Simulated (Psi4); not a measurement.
Psi4 1.11, BP86/def2-svp: B(F)2(Me)(NMe3) (CB(F)F.CN(C)C), 20 atoms. The geometry is a generated start, not checked to be a minimum at this level.

```json
{
  "task": "energy",
  "method": "bp86",
  "basis": "def2-svp",
  "memory": "3 GB",
  "maxiter": "100",
  "keys_of_the_molecule_block": "symmetry c1",
  "scf_type": "df (default)",
  "diis_max_vecs": "10 (default)",
  "e_convergence": "1e-06 (default)",
  "d_convergence": "1e-06 (default)",
  "dft_radial_points": "75 (default)",
  "dft_spherical_points": "302 (default)",
  "basis_functions": "172",
  "grid_points": "418564"
}
```

```xyz
20

B     -0.3879     0.7675     0.9957
F      0.2557     1.9810     0.8794
F     -0.0262     0.1564     2.1751
C     -1.9773     0.8016     0.7204
H     -2.4003     1.6505     1.2534
H     -2.4699    -0.0897     1.0992
H     -2.2440     0.9235    -0.3261
C      0.3507     0.4370    -1.4970
N      0.4408    -0.1913    -0.1801
C     -0.1292    -1.5364    -0.2104
C      1.8481    -0.2632     0.2204
H      0.9825    -0.0852    -2.2173
H      0.6712     1.4734    -1.4155
H     -0.6780     0.4210    -1.8468
H     -0.1113    -1.9506     0.7954
H      0.4402    -2.1838    -0.8812
H     -1.1622    -1.4884    -0.5474
H      2.4215    -0.8570    -0.4957
H      2.2558     0.7442     0.2700
H      1.9197    -0.7104     1.2084
```

With the defaults (diis = true, scf_initial_accelerator = adiis, damping_percentage = 0, guess = auto, which took SAD, soscf = false) it converges in 9 SCF iterations. One run each on 2 threads, with these changes:
- guess = gwh
- diis = false, scf_initial_accelerator = none, damping_percentage = 60
- damping_percentage = 20
- guess = sadno
- guess = core
- guess = sapgau
- scf_initial_accelerator = ediis
- soscf = true
- damping_percentage = 60

Q: Which of these changes keep the SCF from converging, or lead it to another solution?

A: No convergence: diis = false, scf_initial_accelerator = none, damping_percentage = 60 (the run ends without SCF convergence in 100 iterations). The rest reach the solution of the defaults.

```csv
setting,SCF iterations,JK calls,end
soscf = true,6,22,same solution
the defaults,9,10,same solution
scf_initial_accelerator = ediis,9,10,same solution
guess = sapgau,10,10,same solution
guess = sadno,11,11,same solution
guess = gwh,14,14,same solution
guess = core,18,18,same solution
damping_percentage = 20,21,22,same solution
damping_percentage = 60,62,63,same solution
"diis = false, scf_initial_accelerator = none, damping_percentage = 60",100,101,no convergence
```

An SOSCF iteration holds several JK calls; a Hückel guess adds calls on atoms.
